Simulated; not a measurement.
Starting structure for I on the 1x1 (111) surface of fcc Rh, one in a 2x2 cell, started at the site 'hollow Rh-Rh-Rh over Rh at depth 2.2 Å'.

```
CELL_PARAMETERS angstrom
      5.41644     0.00000     0.00000
     -2.70822     4.69077     0.00000
      0.00000     0.00000    26.00000
ATOMIC_POSITIONS crystal
  Rh 0.16667 0.33333 0.37435
  Rh 0.16667 0.83333 0.37435
  Rh 0.66667 0.33333 0.37435
  Rh 0.66667 0.83333 0.37435
  Rh 0.33333 0.16667 0.45810
  Rh 0.33333 0.66667 0.45810
  Rh 0.83333 0.16667 0.45810
  Rh 0.83333 0.66667 0.45810
  Rh 0.00000 0.00000 0.54190
  Rh 0.00000 0.50000 0.54190
  Rh 0.50000 0.00000 0.54190
  Rh 0.50000 0.50000 0.54190
  Rh 0.16667 0.33333 0.62565
  Rh 0.16667 0.83333 0.62565
  Rh 0.66667 0.33333 0.62565
  Rh 0.66667 0.83333 0.62565
  I  0.50000 0.50000 0.71873
```

These are PBE (plane waves to 420 eV, PAW) values and carry that method's errors.

Slab: 17 atoms, 6.5 Å thick at the start under the adsorbate (thin: gaps and levels are the slab's own); k 6x6x1, smearing 0.1 eV, dipole-corrected; 8 atoms held, the rest relaxed; start symmetry kept, larger cells not searched; no spin, no spin-orbit, no U, no dispersion correction. Held atoms (counted from 1): 1, 2, 3, 4, 5, 6, 7, 8.

**Question.** Which atoms move most when this structure relaxes, how far, and what energy is gained?

**Answer.** the energy falls by 0.18 eV. At the end it is bonded to 3 Rh. In PBE it is, or lies within 0.03 eV of, the lowest of the starts that converged. Moves over a fifth of the largest (Å, atoms counted from 1):

```tsv
atom	Δx	Δy	Δz
I17	0.00	0.00	-0.21
Rh13	-0.02	-0.01	0.04
Rh15	0.02	-0.01	0.04
Rh16	0.00	0.02	0.04
```

Path of the relaxation:

```
step  E − E_final (eV)  largest force component (eV/Å)
----  ----------------  ------------------------------
1                0.177                           1.127
2                0.008                           0.211
3                0.002                           0.130
4                0.000                           0.010
5                0.000                           0.010
```
